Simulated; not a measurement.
Starting structure for the (10-13) surface of hcp Y in its 1x1 cell, outermost plane spacing 1.35 Å in the ideal cut.

```xyz
14
Lattice="3.6577 0.0000 0.0000 -1.8288 11.0689 0.0000 0.0000 0.0000 27.5000" Properties=species:S:1:pos:R:3 pbc="T T T"
Y      0.0000     2.5406     8.2003
Y      0.0000     5.8088     9.5539
Y      0.0000    10.8901     9.8246
Y      1.8288     3.0893    11.1782
Y      1.8288     8.1706    11.4489
Y      0.0000     0.3698    12.8025
Y      0.0000     5.4511    13.0732
Y      0.0000     8.7193    14.4268
Y      1.8288     2.7316    14.6975
Y      1.8288     5.9998    16.0511
Y      0.0000     0.0121    16.3218
Y      0.0000     3.2803    17.6754
Y      0.0000     8.3615    17.9461
Y      1.8288     0.5608    19.2997
```

These are PBE (plane waves to 420 eV, PAW) values and carry that method's errors.

Model: 14-atom slab, 11.1 Å thick at the start, 10x4x1 mesh, Fermi-Dirac 0.1 eV, dipole correction, all atoms relaxed; held to the part of the start's symmetry that mesh and held atoms allow; no spin, no spin-orbit, no U.

Problem. Which atoms move most when this structure relaxes, how far, and what energy is gained?

Solution. the energy falls by 0.19 eV. Moves over a fifth of the largest (Å, atoms counted from 1):

| atom | Δx | Δy | Δz |
|---|---|---|---|
| Y1 | 0.00 | -0.12 | 0.28 |
| Y14 | 0.00 | 0.12 | -0.28 |
| Y3 | 0.00 | -0.14 | -0.07 |
| Y12 | 0.00 | 0.14 | 0.07 |
| Y5 | 0.00 | -0.03 | 0.08 |
| Y6 | 0.00 | -0.01 | -0.07 |
| Y9 | 0.00 | 0.01 | 0.07 |
| Y10 | 0.00 | 0.03 | -0.08 |

Path of the relaxation:

```
step  E − E_final (eV)  largest force component (eV/Å)
----  ----------------  ------------------------------
1                0.193                           0.542
2                0.019                           0.071
3                0.003                           0.040
4                0.000                           0.016
```
